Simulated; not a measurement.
A structure of wurtzite CdSe, (0001) cell, strained to CdSe -2.0% (held in plane at the lattice of CdSe strained by -2 %) off equilibrium:

```yaml
crystal:
  lattice:
    - [4.29515, 0.00000, 0.00000]
    - [-2.14757, 3.71971, 0.00000]
    - [0.00000, 0.00000, 7.25504]
  atoms:
    - { symbol: Cd, position: [0.33333, 0.66667, 0.00000] }
    - { symbol: Se, position: [0.33333, 0.66667, 0.37600] }
    - { symbol: Cd, position: [0.66667, 0.33333, 0.50000] }
    - { symbol: Se, position: [0.66667, 0.33333, 0.87600] }
```

Computed with PBE (plane waves to 420 eV, PAW). No spin–orbit coupling. Its k-point mesh 9×9×4, Fermi–Dirac width 0.01 eV.

Task: What forces act on the atoms (eV/Å, in the order given), and what is the pressure?

Result: 
```json
[
 {"atom": "Cd1", "Fx": "0.000", "Fy": "0.000", "Fz": "0.211"},
 {"atom": "Se2", "Fx": "0.000", "Fy": "0.000", "Fz": "-0.211"},
 {"atom": "Cd3", "Fx": "0.000", "Fy": "0.000", "Fz": "0.211"},
 {"atom": "Se4", "Fx": "0.000", "Fy": "0.000", "Fz": "-0.211"}
]
```

Pressure: 1.36 GPa.
